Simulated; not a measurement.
```yaml
crystal:
  lattice:
    - [3.21682, 0.00000, 0.00000]
    - [-1.60841, 2.78585, 0.00000]
    - [0.00000, 0.00000, 47.24498]
  atoms:
    - { symbol: Ga, position: [0.00000, 0.00000, 0.99999] }
    - { symbol: N, position: [0.00000, 0.00000, 0.04169] }
    - { symbol: Ga, position: [0.66667, 0.33333, 0.05547] }
    - { symbol: N, position: [0.66667, 0.33333, 0.09722] }
    - { symbol: Ga, position: [0.33333, 0.66667, 0.11105] }
    - { symbol: N, position: [0.33333, 0.66667, 0.15279] }
    - { symbol: Ga, position: [0.00000, 0.00000, 0.16663] }
    - { symbol: N, position: [0.00000, 0.00000, 0.20837] }
    - { symbol: Ga, position: [0.66667, 0.33333, 0.22220] }
    - { symbol: N, position: [0.66667, 0.33333, 0.26394] }
    - { symbol: Ga, position: [0.33333, 0.66667, 0.27781] }
    - { symbol: N, position: [0.33333, 0.66667, 0.31950] }
    - { symbol: Ga, position: [0.66667, 0.33333, 0.33332] }
    - { symbol: N, position: [0.66667, 0.33333, 0.37503] }
    - { symbol: Ga, position: [0.33333, 0.66667, 0.38881] }
    - { symbol: N, position: [0.33333, 0.66667, 0.43055] }
    - { symbol: Ga, position: [0.00000, 0.00000, 0.44439] }
    - { symbol: N, position: [0.00000, 0.00000, 0.48613] }
    - { symbol: Ga, position: [0.66667, 0.33333, 0.49996] }
    - { symbol: N, position: [0.66667, 0.33333, 0.54170] }
    - { symbol: Ga, position: [0.33333, 0.66667, 0.55554] }
    - { symbol: N, position: [0.33333, 0.66667, 0.59727] }
    - { symbol: Ga, position: [0.00000, 0.00000, 0.61114] }
    - { symbol: N, position: [0.00000, 0.00000, 0.65284] }
    - { symbol: Ga, position: [0.33333, 0.66667, 0.66666] }
    - { symbol: N, position: [0.33333, 0.66667, 0.70836] }
    - { symbol: Ga, position: [0.00000, 0.00000, 0.72214] }
    - { symbol: N, position: [0.00000, 0.00000, 0.76388] }
    - { symbol: Ga, position: [0.66667, 0.33333, 0.77772] }
    - { symbol: N, position: [0.66667, 0.33333, 0.81946] }
    - { symbol: Ga, position: [0.33333, 0.66667, 0.83330] }
    - { symbol: N, position: [0.33333, 0.66667, 0.87504] }
    - { symbol: Ga, position: [0.00000, 0.00000, 0.88887] }
    - { symbol: N, position: [0.00000, 0.00000, 0.93060] }
    - { symbol: Ga, position: [0.66667, 0.33333, 0.94447] }
    - { symbol: N, position: [0.66667, 0.33333, 0.98617] }
```

Calculation: PBE (plane waves to 420 eV, PAW). Scalar-relativistic, without spin–orbit coupling; PBE gaps are too small against experiment. Its k-point mesh 9×9×1, Fermi–Dirac width 0.01 eV.

### Question
Which polytype is this, and how does it compare with the cubic form?

### Answer
GaN 18R (hcccch), stacking ACBACBCBACBABACBAC, hexagonality 33 %, space group R3m (a stacking that need not occur in nature); -1.8 meV/atom against 3C, layer spacing over a = 0.8159 (ideal 0.8165).
